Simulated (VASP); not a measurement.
**PbS: energy against strain**

PbS (rock salt, Fm-3m, 26.627 Å³/atom and stress up to 0.05 GPa in the relaxed cell, cube axes along x, y and z) under a strain ε along a cube axis (axis z), the other axes held. r2SCAN in VASP (plane waves, PAW), 480 eV, 10×10×10 Γ-centred mesh, Gaussian smearing 0.05 eV; ions are relaxed, or left where forces stay under 0.02 eV/Å, within the symmetry of each cell.

Here s stands for strain and y for E less E0.

```
strain (%)  E less E0 (meV/atom)
----------  --------------------
-1.00                       1.39
-0.50                       0.39
0.00                        0.00
0.50                        0.19
1.00                        0.93
2.00                           ?
```

Fit y of the 5 rows that show it with a parabola. Least squares gives y = 0.000 - 0.2240·s + 1.1600·s². Residuals (row less fit): 0.006, -0.012, 0.000, 0.012, -0.006; standard error 0.013 (degrees of freedom: 2). Twice the quadratic coefficient over the volume, 2 × 1.1600 meV × 10⁴ × 0.1602 / 26.627 Å³, is the elastic constant C11 = 140 ± 2 GPa (± standard error of the fit, which holds the terms cut off). The linear term is larger than the stress in the relaxed cell accounts for: at a fixed cutoff each strained cell gets its own plane-wave basis, which tilts the curve slightly, so not all of the difference between stretching and compressing is physical.

Task: What does the fit predict for y at s = 2.00, and how far is the calculated value from it?

Result: y = 0.000 - 0.2240 × 2.0 + 1.1600 × 2.0² = 4.192 meV/atom. The calculation gives 3.89 meV/atom, 0.302 meV/atom below the prediction (7.8 % of the calculated value). The row lies outside the fitted rows, so this is an extrapolation. From the scatter of the fitted rows alone, a prediction at this place has a standard error of 0.055 meV/atom, so the miss is 5.5 times that.

A polynomial of degree 3 through the 6 other runs of the series gives 3.89 there, so most of the miss is curvature that the fit leaves out. Spin-orbit coupling is left out, which can shift these values for the heavy elements here. Rows are the converged runs of the series near zero and its far end, less any whose ions stayed unrelaxed beside relaxed ones; series whose fitted rows scatter by over a few per cent of the range, as at a crossing or softening among them, aren't shown in this form. Most that stay on the fit to the last digits aren't either.
